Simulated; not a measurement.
Start of a relaxation of diamond-type Si, (110) cell, strained to Si +3.0% (held in plane at the lattice of Si strained by +3 %):

```
CELL_PARAMETERS angstrom
      3.98511     0.00000     0.00000
      0.00000     5.63137     0.00000
      0.00000     0.00000     3.78779
ATOMIC_POSITIONS crystal
  Si 0.00000 0.00000 0.00000
  Si 0.50000 0.25000 0.00000
  Si 0.50000 0.50000 0.50000
  Si 0.00000 0.75000 0.50000
```

The numbers are results of PBE (plane waves to 420 eV, PAW), not measurements. Scalar-relativistic, without spin–orbit coupling. Its k-point mesh 8×6×8, Fermi–Dirac width 0.01 eV.

Held fixed: cell quantities a, b, angles; free forces relaxed under 0.01 eV/Å.

Question: What does it relax into, and how much energy is released?

Answer: The energy falls by 0.015 eV, and the end has space group Imma, which the start had and the run cannot lower.

```
CELL_PARAMETERS angstrom
      3.98511     0.00000     0.00000
      0.00000     5.63137     0.00000
      0.00000     0.00000     3.82146
ATOMIC_POSITIONS crystal
  Si 0.00000 0.00215 0.00000
  Si 0.50000 0.24785 0.00000
  Si 0.50000 0.50215 0.50000
  Si 0.00000 0.74785 0.50000
```
